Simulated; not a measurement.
GaP under load (space group F-43m), the program with PBE with spin-orbit coupling, rigid bands. Condition of this run: hydrostatic pressure of 2.8 GPa (compression positive) (the target of the relaxation). Band gap 1.50 eV, N_c = 3.95e19 cm⁻³ and N_v = 2.24e19 cm⁻³ at 300 K, conductivity masses of 0.347 mₑ (electrons) and 0.475 mₑ (holes). Take k_BT = 0.02585 eV.

Task: What thermal injection velocity √(2k_BT/πm) limits a ballistic channel?

Result: 9.13e6 cm/s for electrons and 7.81e6 cm/s for holes, a ratio of √(m_h/m_e) = 1.17, for dilute carriers.

Task: Find the intrinsic carrier density and the intrinsic Fermi level.

Result: n_i = √(N_c N_v) exp(−E_g/2k_BT) = 2.97e19 × exp(−29.01) = 7.5e6 cm⁻³. The level lies (k_BT/2) ln(N_v/N_c) = -7 meV from mid-gap (positive towards the conduction band). Each 0.1 eV added to the gap lowers n_i by a factor of 6.9.

Task: A film of it is 2 nm thick. Estimate the confinement energies in an infinite well.

Result: ħ²π²/(2m t²) = 0.376 eV·nm²/(m/mₑ × t²) gives 271 meV for electrons and 198 meV for holes, so the gap would widen to about 1.97 eV. Finite barriers and nonparabolic bands lower this, and with several valleys or bands the heaviest mass along the normal sets the lowest level, not this average.

Rigid bands with the computed gap; masses take one relaxation time for all states. Geometry: cell and atoms relaxed with PBEsol.
